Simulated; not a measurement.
Cl on the 1x1 (111) surface of fcc Au (the real clean face reconstructs), one in a 1x1 cell, energies for each (7.5 Å²). Energies are against ½ Cl2(g), without zero-point or thermal terms; each row is named by its start.

All values below come from PBE (plane waves to 420 eV, PAW).

Task: Which site binds most strongly?
A. top Au
B. bridge Au-Au (span 2.9 Å)
C. hollow Au-Au-Au over Au at depth 2.4 Å
D. hollow Au-Au-Au over Au at depth 4.8 Å

Result: A, top Au. Adsorption energies: top Au 0.03 eV; bridge Au-Au (span 2.9 Å) 0.19 eV; hollow Au-Au-Au over Au at depth 2.4 Å 0.23 eV; hollow Au-Au-Au over Au at depth 4.8 Å 0.25 eV.
